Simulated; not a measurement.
**Step by step: formation energy of HC (rock salt, Fm-3m) from the elements**

This concerns the formation energy of HC (rock salt, Fm-3m) from the elements. Reaction: C (graphite) + 1/2 H2 (gas) → HC (rock salt). The sign is products less reactants. The value is per atom of the solid.

HC (rock salt, Fm-3m), 2 atoms in the cell; this is a structure built by hand that this text hasn't matched to a measured one. Conventional cell: a = 3.4616 Å, b = 3.4616 Å, c = 3.4616 Å, α = 90.00°, β = 90.00°, γ = 90.00°.

The program with PAW potentials; structures come from PBE+D3(BJ) relaxations, nuclei static, no net charge. The program runs with its default PAW set. Other levels take these structures. The lattices are those relaxed with PBE+D3(BJ), so at other levels the solids can be strained, which adds to the spread. A D4 dispersion term was computed beside r2SCAN and is taken off here; RPBE was run without one.

Total energies of the cells in eV, at zero smearing width. They compare only within one column; the weights balance every element.

```csv
cell,atoms,weight,r2SCAN,RPBE
HC (rock salt),2,+4,-261.64741,-262.53753
C (graphite),4,−1,-1006.66207,-1008.87576
H2 (gas),2,−2,-31.88988,-32.07149
```

r2SCAN: 4 × (-261.64741) − (-1006.66207) − 2 × (-31.88988) = 23.852 eV; dividing by 8 atoms gives 2.98 eV/atom.

RPBE: 4 × (-262.53753) − (-1008.87576) − 2 × (-32.07149) = 22.869 eV; dividing by 8 atoms gives 2.86 eV/atom.

What follows from the r2SCAN value: A formula unit of HC has 2 atoms, so it forms with 2.9815 × 2 = 5.963 eV, or 575.3 kJ/mol at 96.485 kJ/mol per eV.
